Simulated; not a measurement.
Zinc-blende CaO (model structure) was calculated with PBE-D3(BJ) (PAW).

Run with plane-wave cutoff 500 eV, 14×14×14 k mesh, Fermi–Dirac smearing 0.05 eV, scalar-relativistic PAW data made under PBE.

Cell (relaxed at this level):

```
CELL_PARAMETERS angstrom
      0.00000     2.59968     2.59968
      2.59968     0.00000     2.59968
      2.59968     2.59968     0.00000
ATOMIC_POSITIONS crystal
  Ca 0.00000 0.00000 0.00000
  O  0.25000 0.25000 0.25000
```

Problem. What does this level give for the band gap?

Solution. 
band gap: 3.36 eV (on the SCF k mesh)

Note: the relaxation could raise the start's symmetry but not lower it, so the cell can be a saddle point.

A model structure was made by putting elements into a prototype or built by hand; it is no filed structure, need not be a known phase, and can be a saddle point held by its symmetry.

The program is a quantum-chemistry and plane-wave code.
